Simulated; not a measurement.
Response to strain in BN

Consider BN (space group P6_3/mmc, No. 194; a = 2.506 Å, c = 6.615 Å; layered, stacked along the Cartesian z axis). Axes: x lies along a and z along c of the hexagonal cell.

Strains are applied to the cell and any free atomic positions relax.

Method: PBE-D3(BJ) (PAW; 420 eV plane waves; no spin-orbit coupling).

Notes on the quantities. pressure: mean of the normal stresses, compression positive.

```tsv
case	pressure	band gap	largest internal atomic displacement
base	0.00 GPa	4.24 eV	–
uniaxial strain ε_xx = +0.60 %	-2.12 GPa	4.21 eV	–
uniaxial strain ε_xx = +1.20 %	-4.17 GPa	4.17 eV	0.012 Å
uniaxial strain ε_xx = +1.80 %	-6.14 GPa	4.14 eV	0.018 Å
uniaxial strain ε_xx = +2.40 %	-8.05 GPa	4.11 eV	0.024 Å
uniaxial strain ε_xx = +3.00 %	-9.89 GPa	4.09 eV	0.030 Å
```

No phonon test of stability was made.
